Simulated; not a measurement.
Take SrTe in the rock salt structure (space group Fm-3m, No. 225; a = 6.607 Å) as the base. Axes: x, y, z lie along the cube axes.

Calculations: PBEsol, scalar-relativistic without spin-orbit coupling.

For the base:

The band gap comes out as 1.57 eV.

It is then changed as follows: biaxial strain +3.00 %, plane normal [001], relaxed out of plane (Cartesian); in-plane vectors clamped, the third vector and the atoms free.

**Question.** What does the calculation give for the energy relative to the base after the change?

**Answer.** The energy grows by 17 meV/atom.

**Question.** What does the calculation give for the band gap after the change?

**Answer.** The band gap grows by 0.10 eV, from 1.57 eV to 1.67 eV.

**Question.** How does this affect the ratio −ε⊥/ε∥?

**Answer.** The ratio −ε⊥/ε∥ amounts to 0.24.

With Te present, leaving out spin-orbit coupling can change the band edges. Stability against distortions was not tested.
